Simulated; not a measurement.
# The (10-13) surface of hcp Cd in its 1x1 cell, outermost plane spacing 0.26 Å in the ideal cut

These are PBE (plane waves to 420 eV, PAW) values and carry that method's errors.

Set-up: 14 atoms, 9.5 Å thick at the start (thin: gaps and levels are the slab's own); mesh 13x4x1; 0.1 eV smearing; dipole correction on; all atoms relaxed; held to the part of the start's symmetry that mesh and held atoms allow; no spin, no spin-orbit, no U.

| Quantity | Result |
|---|---|
| surface energy (mean of both faces) | 0.41 J/m^2 |
| surface energy before relaxation | 0.46 J/m² |
| work function of the top face | 3.90 eV |
| energy released by relaxation | 0.19 eV |
| cost | about 30 core-minutes (a rough figure) |
